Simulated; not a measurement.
We look at the formation energy of KV2Se2O (P4/mmm) from the elements. Reaction: 2 Se (P3₁21) + K (bcc) + 2 V (bcc) + 1/2 O2 (gas) → KV2Se2O (P4/mmm). A negative value means that the right-hand side lies lower. The value is per atom of the solid.

KV2Se2O (P4/mmm), 6 atoms in the cell; this is a structure built by hand that this text hasn't matched to a measured one; metallic (partly filled levels) with PBE; spin state with PBE: moments up on 1 and down on 1 atoms, net moment 0.0 μB a cell, k-point mesh 8×8×6 on the run's own vectors.
```xyz
6
Lattice="3.9389 0.0000 0.0000 0.0000 3.9389 0.0000 0.0000 0.0000 7.2188" Properties=species:S:1:pos:R:3 pbc="T T T"
K      0.0000     0.0000     3.6094
V      1.9695     0.0000     0.0000
V      0.0000     1.9695     0.0000
Se     1.9695     1.9695     1.7237
Se     1.9695     1.9695     5.4951
O      0.0000     0.0000     0.0000
```
Directions of the spins with PBE, in the order of the atoms (0 for none): 0 + - 0 0 0.

Se (P3₁21), 3 atoms in the cell, k-point mesh 12×12×8 on the run's own vectors. Conventional cell: a = b = 4.066 Å, c = 5.131 Å, α = β = 90.00°, γ = 120.00°.

K (bcc, Im-3m), 1 atom in the cell, k-point mesh 16×16×16 on the run's own vectors. Conventional cell: a = b = c = 5.1737 Å, α = β = γ = 90.00°.

V (bcc, Im-3m), 1 atom in the cell; spin state with PBE: no moments, k-point mesh 28×28×28 on the run's own vectors. Conventional cell: a = 2.952 Å, b = 2.952 Å, c = 2.952 Å, α = 90.00°, β = 90.00°, γ = 90.00°.

An isolated O2 molecule (triplet) in a box of 11 × 11 × 13 Å.

Plane-wave PAW calculations with the program, its default PAW set, cutoff 420 eV, 500 eV for r2SCAN. The structures are at rest with PBE+D3(BJ); other levels are single points on them. Neutral cells; Fermi-Dirac smearing of at most 0.10 eV in the solids, energies taken to zero width. The lattices are those relaxed with PBE+D3(BJ), so at other levels the solids can be strained, which adds to the spread. A dispersion term (D3(BJ), or D4 for r2SCAN) was computed beside these levels and is taken off wherever the name lacks it. Nuclei at rest; no vibrational terms. No structure search was made; lower ones may exist. The d electrons get no Hubbard U. Spin states are those reached from the starting moments, not proven ground states.

Problem. Estimate the value that r2SCAN returns for this input.

Solution. -1.68 eV/atom, for 2 Se (P3₁21) + K (bcc) + 2 V (bcc) + 1/2 O2 (gas) → KV2Se2O (P4/mmm).

Problem. How does the value move with the functional?

Solution. 
```tsv
Functional	value (eV/atom)	less r2SCAN
PBE	-1.35	0.33
r2SCAN+D4	-1.68	0.00
```

The levels shown span 0.33 eV/atom, from r2SCAN (-1.68) to PBE (-1.35).
